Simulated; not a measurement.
Here is the system:

End structure of a constructed model of the (111)A surface of zinc-blende AlAs, from a spin-polarised start (in the relaxation 2 Al–As bonds formed), Al-terminated, 2x2 As adatom set at T1 (atop an Al), which moved in the relaxation to a hollow site bonded to three Al (bottom of the slab: 3 H on 4 bottom sites):

```xyz
36
Lattice="8.1015 0.0000 0.0000 -4.0507 7.0161 0.0000 0.0000 0.0000 31.0000" Properties=species:S:1:pos:R:3 pbc="T T T"
As     0.0317    -0.0148     9.8196
As     4.0191    -0.0148     9.8196
As    -2.0254     3.5483     9.8195
As     2.0254     3.5112     9.3058
Al     2.0254     1.3616    10.4793
Al     6.0761     1.1729    10.4873
Al     0.1637     4.5863    10.4791
Al     3.8871     4.5863    10.4791
As     2.0254     1.1693    12.9629
As     6.0761     1.1693    12.9629
As     0.0000     4.6774    12.9629
As     4.0507     4.6774    12.9629
Al     0.0000     2.3387    13.7897
Al     4.0507     2.3387    13.7897
Al    -2.0254     5.8467    13.7897
Al     2.0254     5.8467    13.7897
As     0.0626     2.3794    16.2840
As     3.9882     2.3794    16.2840
As    -2.0254     5.8503    16.2348
As     2.0254     5.7793    16.2847
Al    -0.0194     0.0167    16.9904
Al     4.0701     0.0167    16.9904
Al    -2.0254     3.4882    16.9907
Al     2.0254     3.5129    17.4287
As     0.0238    -0.0099    19.4454
As     4.0269    -0.0099    19.4454
As    -2.0254     3.5365    19.4463
As     2.0254     3.5131    20.1383
Al     2.0254     0.8814    20.6014
Al     6.0761     1.1709    19.5896
Al    -0.2538     4.8275    20.6016
Al     4.3046     4.8275    20.6016
H     -0.0366     0.0239     8.2985
H      4.0873     0.0239     8.2985
H     -2.0254     3.4688     8.2985
As     2.0254    -1.1651    22.1947
```

Set-up: 36 atoms, 14.8 Å thick at the start with caps and adatoms; mesh 3x3x1; 0.025 eV smearing; dipole correction on; 8 atoms held, the rest relaxed; symmetry of the start imposed; spin-polarised from one start with parallel moments (other orders not tried), no spin-orbit, no U. The starting moment vanished. In PBE it is, or lies within 0.01 eV a 1x1 cell of, the lowest of the 3 structures of its composition computed so far; subsurface sites and larger cells were not tried.

What is the computed highest filled level below the top vacuum level (PBE)?

5.17 eV

What is the computed gap of the slab on its k-mesh (PBE)?

0.85 eV
